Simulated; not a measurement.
For LiAlO2 (R-3m, No. 166, 4 atoms in the cell; start mp-8001; the layered α phase, of the α-NaFeO2 type), PBE (PAW) gives:

| Property | Result |
|---|---|
| lattice constant a | 2.825 Å |
| c axis length | 14.348 Å |
| bulk modulus B0 | 136 GPa |
| cohesive energy | 5.53 eV/atom |

Task: What does r²SCAN (PAW) give for the same quantities?

Result: 
- lattice constant a: 2.796 Å (decreases by 1.0 %)
- lattice parameter c: 14.157 Å (drops by 1.3 %)
- bulk modulus: 150 GPa (increases by 10 %)
- cohesive energy: 5.69 eV/atom (grows by 0.16 eV/atom)

Changes are worked out from the printed values.

Unless a cell is named, each level is at its own relaxed cell (PBE 8.26, r²SCAN 7.99 Å³/atom).

Caveats: the bulk modulus is −V dP/dV from two relaxed cells at ±2 % in volume (PBE, r²SCAN); the relaxation could not lower the start's symmetry, so the cell can be a saddle point above a distorted one (PBE, r²SCAN). The program's density-functional and Hartree–Fock values are scalar-relativistic unless marked +SOC, with PAW data made under PBE.
